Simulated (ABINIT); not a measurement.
# Several settings converged on CuF (F-43m, 2 atoms in the cell)

```
CuF
1.0
    0.00000     2.41604     2.41604
    2.41604     0.00000     2.41604
    2.41604     2.41604     0.00000
Cu F
1 1
Direct
  0.00000   0.00000   0.00000
  0.25000   0.25000   0.25000
```

Base method: PBEsol, PAW (JTH v2.0 PBE PAW, files made for PBE) (plane waves; ABINIT).

Base settings: pseudos = [Cu.GGA_PBE-JTH.xml, F.GGA_PBE-JTH.xml]; ecut = 816 eV; pawecutdg = 1633 eV; pawxcdev = 0; ixc = -116133; occopt = 7; tsmear = 0.1 eV; ngkpt = 6 6 6; nshiftk = 1; shiftk = 0 0 0.

The count of work is k-points × plane waves × bands × iterations; it is no time. Core times come from one kind of shared machine, to one figure; runs under 30 s give none.

**Shifted k-point meshes**

In this ladder: shiftk = 0.5 0.5 0.5.

Only quantities that move along the ladder and can be compared are tabulated.

| ngkpt | free energy less the last step's (meV/atom) | pressure (GPa) | count of work / last | core time / last (rough) |
|---|---|---|---|---|
| 2 2 2 | 25.59 | -3.35 | 0.013 | – |
| 4 4 4 | 0.89 | -3.60 | 0.068 | 0.2 |
| 6 6 6 | -0.19 | -3.61 | 0.20 | 0.3 |
| 8 8 8 | -0.10 | -3.62 | 0.39 | 0.5 |
| 10 10 10 | 0.02 | -3.61 | 0.75 | 0.7 |
| 11 11 11 | 0.00 | -3.61 | 1.0 | 1 |

Coarsest ngkpt that holds the pressure within 0.2 GPa of the last step, with all finer ones: 4 4 4, at 0.068 of the last step's count of work and about 0.2 of the last step's time; the step before is off by 0.26 GPa.

Coarsest ngkpt that holds the free energy within 1 meV/atom of the last step, with all finer ones: 4 4 4, at 0.068 of the last step's count of work and about 0.2 of the last step's time; the step before is off by 26 meV/atom.

**The k-point mesh at a smearing width of 0.3 eV**

In this ladder: tsmear = 0.3 eV.

Only quantities that move along the ladder and can be compared are tabulated.

| ngkpt | free energy less the last step's (meV/atom) | pressure (GPa) | count of work / last | core time / last (rough) |
|---|---|---|---|---|
| 4 4 4 | 18.68 | -3.23 | 0.022 | – |
| 6 6 6 | -3.62 | -3.52 | 0.046 | 0.09 |
| 9 9 9 | -0.05 | -3.47 | 0.10 | 0.1 |
| 13 13 13 | -0.03 | -3.48 | 0.23 | 0.2 |
| 16 16 16 | -0.01 | -3.48 | 0.40 | 0.4 |
| 23 23 23 | 0.00 | -3.49 | 1.0 | 1 |

Coarsest ngkpt that holds the pressure within 0.1 GPa of the last step, with all finer ones: 6 6 6, at 0.046 of the last step's count of work and about 0.09 of the last step's time; the step before is off by 0.26 GPa.

Coarsest ngkpt that holds the free energy within 0.5 meV/atom of the last step, with all finer ones: 9 9 9, at 0.10 of the last step's count of work and about 0.1 of the last step's time; the step before is off by 3.6 meV/atom.

On the base run: the starting cell comes from a database of computed structures (which also holds hypothetical and non-ambient phases and stackings), without a prior relaxation at this level. Its lattice was rescaled by up to half a per cent. Spin polarisation is off, so a magnetic state, if there is one, cannot be reached. The potentials were made for another functional than the one used. In the base run, with a pressure of about -4 GPa the cell is away from its equilibrium volume at this level. The run gives no clean gap (levels at the Fermi energy touch, overlap or are partly filled at this smearing), which alone does not show that the compound is a metal.
